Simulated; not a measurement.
Start from Mg₂Sn (space group Fm-3m, No. 225; a = 6.8161 Å).

Computed with PBE (plane waves to 420 eV, PAW, no spin-orbit coupling).

Base values:

```
Item       Result
--------  -------
Pressure  0.0 GPa
Band gap     zero
```

Modification: every lattice vector is shortened by 2.67 %; the atoms relax in the strained cell.

**Question.** How does this affect the energy relative to the base?

**Answer.** The energy grows by 23 meV/atom.

**Question.** Predict the new pressure.

**Answer.** The pressure goes from zero to 3.9 GPa.

**Question.** What happens to the band gap?

**Answer.** The band gap remains zero.

Stability against distortions was not tested.

The program is a code for electronic structure.
